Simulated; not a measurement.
# A slab of composition Al8(H2O5)3 (29 atoms a cell, 10.1 Å from the lowest to the highest atom), a constructed model, named by its composition alone, at the in-plane lattice given

All values below come from HSE06, at the PBE geometry (plane waves to 420 eV, PAW).

Model: 29-atom slab, 6x6x1 mesh, Fermi-Dirac 0.025 eV, dipole correction, single point; on the structure that PBE left under its start's symmetry; no spin, no spin-orbit, no U.

End structure:

```xyz
29
Lattice="4.8050 0.0000 0.0000 -2.4025 4.1613 0.0000 0.0000 0.0000 28.0000" Properties=species:S:1:pos:R:3 pbc="T T T"
Al     0.0000     2.7742     9.9117
Al     2.4025     1.3871    11.9896
Al     0.0000     2.7742    12.5197
Al     0.0000     0.0000    10.1927
Al     0.0000     0.0000    14.1644
Al     0.0000     2.7742    16.4915
Al     0.0000     0.0000    16.7724
Al     2.4025     1.3871    14.6946
O      0.9321     4.0093     8.9122
O      3.2693     2.9638     8.9122
O      0.6036     1.3494     8.9122
O      0.9317     1.3871    13.3421
O      1.4882     2.7716    11.1446
O      3.1379     0.1133    13.3421
O     -0.7418     4.0643    11.1446
O      3.1379     2.6609    13.3421
O     -0.7464     1.4867    11.1446
O     -1.4704     2.9261    17.7720
O     -0.9143     4.1639    15.5396
O      0.6036     1.4248    17.7720
O      4.0587     1.2875    15.5396
O      0.8668     3.9716    17.7720
O      1.6607     2.8711    15.5396
H      1.3672     3.4175     8.2710
H      3.5643     3.6366     8.2710
H     -0.1264     1.2685     8.2710
H     -1.0353     3.5179    18.4132
H     -0.1264     1.5057    18.4132
H      1.1617     3.2989    18.4132
```

- gap of the slab on its k-mesh = 6.37 eV
- highest filled level below the top vacuum level = 7.04 eV
- cost = around 21 core-minutes (rough)
